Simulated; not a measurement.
Data:

```
CELL_PARAMETERS angstrom
      0.06719     3.35951     3.35951
      3.35951     0.06719     3.35951
      3.42670     3.42670     0.00000
ATOMIC_POSITIONS crystal
  Sr 0.00000 0.00000 0.00000
  Te 0.50000 0.50000 0.50000
```

No spin polarisation.

Computed with an electronic-structure code, PBE, PAW, cutoff 420 eV, spin-orbit coupling left out. Γ-centred 9×9×9 mesh, Fermi–Dirac width 0.05 eV.

Task: What is the computed gap character?

Result: Indirect, Γ → X.

Task: What stress (xx, yy, zz, yz, xz, xy; compression positive) does the calculation give?

Result: (0.00, 0.00, -0.03, 0.00, 0.00, -0.59) GPa.

Task: Predict the valence-band top at Γ (three highest levels, from the VBM).

Result: 0.00, -0.10, -0.19 eV.

Spin-orbit coupling, missing from the scalar runs, can matter with Te. The cells carry an imposed strain or load. Stability against distortions was not tested. The cell was made from SrTe in the rock salt structure (space group Fm-3m, No. 225) by this change: tensor shear ε_xy = +2.00 %.
